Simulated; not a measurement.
Worked calculations on one periodic cell of amorphous silicon (Si₆₄): Si64, 64 atoms, volume 1314.1 Å³, made by a melt-quench on the CHGNet potential and relaxed with DFT. These are PBE, scalar-relativistic without spin-orbit coupling (plane waves to 420 eV, PAW) values and carry that method's errors. Sampling: a 2×2×2 Γ-centred mesh; Fermi-Dirac width 0.05 eV; no spin polarisation. The cell is small and was quenched far faster than a real film, so it is one sample of the glass.

### Question
What are its mass density and number density?

### Answer
Mass: 64 × 28.085 = 1797.4 u. With 1 u/Å³ = 1.66054 g/cm³ the density is 1797.4 × 1.66054 / 1314.1 = 2.27 g/cm³; the number density is 64 / 1314.1 = 0.0487 atoms/Å³.

Total energies at the same level (extrapolated to zero smearing): the glass cell -40672.848 eV at 0.0 GPa; silicon, relaxed, -1271.6196 eV for 2 atoms.

### Question
How much energy would crystallisation to that phase release at 0 K?

### Answer
Per atom: -40672.848/64 − (-1271.6196/2) = -635.5132 − (-635.8098) = +0.297 eV. A formula unit has 1 atom, so this is 0.297 eV, or 29 kJ/mol (1 eV = 96.485 kJ/mol). Slower cooling tends to lower it.

Cut-offs for bonds: Si-Si 2.66 Å. Counted neighbours: Si: 3 with 3, 58 with 4, 3 with 5.

### Question
Set the mean coordination against the 8 − N rule, and count mechanical constraints (r/2 for stretching, 2r − 3 for bending at each atom with r ≥ 2) against the 3 degrees of freedom.

### Answer
The rule gives (64 × 4)/64 = 4.00; the cell has 256/64 = 4.00. Summing the constraints over the counted atoms gives 448.0/64 = 7.00 per atom, so by this count the network is rigid and over-constrained. The count takes every angle as intact, which overstates rigidity where angles are soft (at bridging oxygen, at over-coordinated atoms).

The cell was scaled and its atoms relaxed again at each volume (one k-point at (1/4, 1/4, 1/4)): 1195.8 Å³, 6.31 GPa; 1235.3 Å³, 4.08 GPa; 1314.1 Å³, 0.01 GPa.

### Question
Estimate the bulk modulus over this range from B = −dP/d ln V.

### Answer
Between the ends: −(0.01 − 6.31) / ln(1314.1/1195.8) = 67 GPa, a mean over the range at 0 K with the atoms relaxed.
